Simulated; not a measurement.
(Ga,B)As: Ga7As8B

A 16-atom cell of (Ga,B)As started in the zinc blende structure, site fractions Ga 0.875, B 0.125, short-range order -0.14 among the nearest mixed sites (0 is random, a negative value favours unlike neighbours), space group F-43m at the end, an ordered arrangement that its symmetry holds.

The mixing enthalpy is taken against the end members in the zinc blende type, relaxed in the same cell and mesh.

All values below come from PBE (plane waves to 420 eV, PAW). Scalar-relativistic, without spin–orbit coupling; PBE gaps are too small against experiment. Its k-point mesh 4×4×4, Fermi–Dirac width 0.01 eV.

volume per atom: 22.34 Å³
As–Ga bonds (within 1.22 times the sum of covalent radii): 2.473 Å on average, from 2.437 to 2.520 (28)
As–B bonds (within 1.22 times the sum of covalent radii): 2.223 Å on average, from 2.223 to 2.223 (4)
mixing enthalpy per site of the mixed sublattice: 152 meV
departure of the mean lattice parameter from Vegard's line: under 0.15 %, inside the noise of the relaxations
PBE gap over the mesh and listed points off it: 0.12 eV

```yaml
crystal:
  lattice:
    - [0.00000, 5.63277, 5.63277]
    - [5.63277, 0.00000, 5.63277]
    - [5.63277, 5.63277, 0.00000]
  atoms:
    - { symbol: Ga, position: [0.00000, 0.00000, 0.00000] }
    - { symbol: Ga, position: [0.00007, 0.00007, 0.49993] }
    - { symbol: Ga, position: [0.00007, 0.49993, 0.00007] }
    - { symbol: Ga, position: [0.00007, 0.49993, 0.49993] }
    - { symbol: Ga, position: [0.49993, 0.00007, 0.00007] }
    - { symbol: Ga, position: [0.49993, 0.00007, 0.49993] }
    - { symbol: Ga, position: [0.49993, 0.49993, 0.00007] }
    - { symbol: B, position: [0.50000, 0.50000, 0.50000] }
    - { symbol: As, position: [0.12491, 0.12491, 0.12491] }
    - { symbol: As, position: [0.12491, 0.12491, 0.62527] }
    - { symbol: As, position: [0.12491, 0.62527, 0.12491] }
    - { symbol: As, position: [0.15825, 0.61392, 0.61392] }
    - { symbol: As, position: [0.62527, 0.12491, 0.12491] }
    - { symbol: As, position: [0.61392, 0.15825, 0.61392] }
    - { symbol: As, position: [0.61392, 0.61392, 0.15825] }
    - { symbol: As, position: [0.61392, 0.61392, 0.61392] }
```
